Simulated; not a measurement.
Habitual settings against a tight run: RbCuF3 (Fmmm, 10 atoms in the cell)

Self-consistent single point.

```xyz
10
Lattice="0.0000 4.3202 4.3228 4.0096 0.0000 4.3228 4.0096 4.3202 0.0000" Properties=species:S:1:pos:R:3 pbc="T T T"
Rb     2.0048     2.1601     2.1614
Rb     6.0144     6.4803     6.4842
Cu     4.0096     4.3202     4.3228
Cu     0.0000     0.0000     0.0000
F      4.0096     4.3202     6.7349
F      4.0096     4.3202     1.9108
F      4.0096     2.4087     4.3228
F      4.0096     6.2317     4.3228
F      6.0137     4.3202     4.3228
F      2.0055     4.3202     4.3228
```
Moments meant for the start (each program seeds them in its own way; μB, in the order of the atoms Rb Rb Cu Cu F F F F F F): 0.0 0.0 1.0 1.0 0.0 0.0 0.0 0.0 0.0 0.0.

Level of theory: PBEsol, default PAW files made with PBE (plane waves).

Base settings: basis.ecutwfc = 420 eV; kpoints.mp_grid.grid = 4 4 4; hamiltonian.xc = pbesol; hamiltonian.pseudopotentials = {kind: paw} (the program's default PAW files); magnetization.spin_polarized = true; scf.occupations.method = cold; scf.occupations.width = 0.272 eV.

Tight run (finer mesh or higher cutoff; not a proven limit): basis.ecutwfc: 420 eV → 590 eV; kpoints.mp_grid.grid: 4 4 4 → 6 6 6; scf.convergence.dr2_threshold: default (1e-07 eV) → 1e-09 eV. It gave pressure -3.98 GPa; largest force (vector length) 0.430 eV/Å; size of the cell's spin moment 0.00 μB.

Quick runs, as changes from the base:
- A: the base itself
- B: basis.ecutwfc: 420 eV → 250 eV; kpoints.mp_grid.grid: 4 4 4 → 6 6 6
- C: basis.ecutwfc: 420 eV → 250 eV; kpoints.mp_grid.grid: 4 4 4 → 3 3 3; scf.convergence.dr2_threshold: default (1e-07 eV) → 0.001 eV

Energies are extrapolated to zero smearing width, which holds to low order in the width alone.

Dashes: time of C, under 30 s.

The count of work is k-points × plane waves × bands × iterations; it is no time. Core times come from one kind of shared machine and are given to one figure; runs under 30 s give none.

Pressures in the table are the program's without its Pulay estimate, at a fixed set of plane waves; the tight run's value above holds the estimate.

The starting cell comes from a database of computed structures (which also holds hypothetical and non-ambient phases and stackings), without a prior relaxation at this level. Its lattice was rescaled by a random factor within 2.5 % of one. The magnetic order is the one reached from the typed start; others were not searched systematically. The start was ferromagnetic, but all runs shown ended antiferromagnetic, with opposite moments on the two Cu atoms (about 0.47 μB each in size in the tight run), so the cell's moment of zero does not mean a non-magnetic state. In the base run, with a pressure of about -4 GPa the cell is away from its equilibrium volume at this level. A gap is left out here, as mesh or smearing make it unsure.

| run | energy less tight (meV/atom) | pressure less tight (GPa) | largest miss in a force vector (eV/Å) | count of work / tight | core time / tight (rough) |
|---|---|---|---|---|---|
| A | 4.7 | -0.53 | 0.000 | 0.26 | 0.3 |
| B | 2224.5 | -120.32 | 0.199 | 0.31 | 0.4 |
| C | 2207.4 | -119.60 | 0.230 | 0.042 | – |

Among the runs at the tight run's level, the energy misses run from 4.7 to 2224.5 meV/atom.

Left out of this page: 1 run of the series outside the window shown, repeating another row's setting, or not comparable; 1 run of the series unsound by tests on forces, stress, charge or solver warnings; 1 run of the series with a known weakness of the program.

Keys are those of the program.
